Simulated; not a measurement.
## A computed series for CdSe: response to strain

Take CdSe in the zinc blende structure (space group F-43m, No. 216; a = 6.1964 Å) as the base. Axes: x, y, z lie along the cube axes.

Strains are applied to the cell and any free atomic positions relax; under biaxial strain the out-of-plane vector relaxes too.

Computed with PBE (PAW; 420 eV plane waves; no SOC).

Candidates:
(a) biaxial strain −2.50 %, plane normal [111], relaxed out of plane
(b) biaxial strain +2.50 %, plane normal [111], relaxed out of plane
(c) biaxial strain −1.67 %, plane normal [111], relaxed out of plane
(d) biaxial strain −1.25 %, plane normal [111], relaxed out of plane

Question: Order them by out-of-plane strain, lowest first.

Answer: (b) biaxial strain +2.50 %, plane normal [111], relaxed out of plane (-2.02 %), (d) biaxial strain −1.25 %, plane normal [111], relaxed out of plane (+1.03 %), (c) biaxial strain −1.67 %, plane normal [111], relaxed out of plane (+1.39 %), (a) biaxial strain −2.50 %, plane normal [111], relaxed out of plane (+2.09 %)

Stability against distortions was not tested.
